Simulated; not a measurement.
A 65-atom cell of H interstitial in zinc-blende CdTe, charge +1, off equilibrium (a step of a relaxation). The numbers are results of PBE, PAW (plane waves to 420 eV), not measurements. 2×2×2 shifted k-points, no spin polarisation. The relaxation began from host sites, with small random moves. Other starts of this defect can end lower.

```
65
Lattice="13.240 0.000 0.000 0.000 0.000 -13.240 0.000 13.240 0.000" Properties=species:S:1:pos:R:3 pbc="T T T"
Cd     0.124    -0.024     0.094
Cd     0.076     3.405    -3.394
Cd     3.337     3.332     0.000
Cd     3.342     0.038    -3.321
Te     1.669     4.980    -1.641
Te     1.670     1.662    -4.975
Te     4.975     1.664    -1.643
Te     4.984     4.976    -4.961
Cd     0.015     6.639     0.004
Cd    -0.023     9.901    -3.341
Cd     3.361     9.909     0.045
Cd     3.329     6.625    -3.311
Te     1.701    11.555    -1.688
Te     1.681     8.286    -4.963
Te     4.987     8.281    -1.659
Te     4.981    11.608    -4.962
Cd     0.013     0.004    -6.638
Cd    -0.006     3.344    -9.886
Cd     3.335     3.329    -6.620
Cd     3.356    -0.018    -9.888
Te     1.681     4.985    -8.267
Te     1.710     1.700   -11.516
Te     4.997     1.671    -8.264
Te     4.987     4.981   -11.590
Cd     0.012     6.647    -6.631
Cd     0.042     9.950    -9.938
Cd     3.340     9.944    -6.610
Cd     3.341     6.629    -9.925
Te     1.677    11.590    -8.264
Te     1.673     8.277   -11.581
Te     4.982     8.288    -8.271
Te     4.989    11.597   -11.578
Cd     6.634     0.007     0.002
Cd     6.618     3.317    -3.309
Cd     9.917     3.385     0.095
Cd     9.904    -0.085    -3.382
Te     8.308     4.956    -1.667
Te     8.300     1.678    -4.954
Te    11.644     1.696    -1.732
Te    11.594     4.998    -4.984
Cd     6.650     6.634     0.018
Cd     6.626     9.943    -3.326
Cd     9.966     9.950    -0.014
Cd     9.946     6.639    -3.324
Te     8.285    11.592    -1.648
Te     8.283     8.284    -4.964
Te    11.597     8.276    -1.652
Te    11.606    11.574    -4.993
Cd     6.646    -0.008    -6.620
Cd     6.631     3.335    -9.930
Cd     9.947     3.336    -6.625
Cd     9.962     0.027    -9.931
Te     8.288     4.978    -8.274
Te     8.289     1.657   -11.585
Te    11.596     1.667    -8.264
Te    11.615     4.995   -11.562
Cd     6.633     6.632    -6.625
Cd     6.635     9.934    -9.923
Cd     9.923     9.920    -6.638
Cd     9.931     6.646    -9.915
Te     8.307    11.599    -8.296
Te     8.311     8.308   -11.590
Te    11.607     8.307    -8.297
Te    11.652    11.644   -11.626
H      0.231     0.974    -1.479
```

Which atoms (counted from 1) feel the largest forces, and how much energy is released by the end of this relaxation?


```tsv
atom	Fx	Fy	Fz	size (eV/Å)
H65	-1.15	0.51	-0.45	1.33
Cd1	0.34	-0.47	0.58	0.82
Te39	0.69	-0.20	-0.11	0.72
Te64	-0.18	-0.13	0.12	0.25
Cd2	0.10	0.15	-0.13	0.22
Cd35	-0.08	0.13	0.15	0.22
```
Relaxation lowers the energy by 0.72 eV.
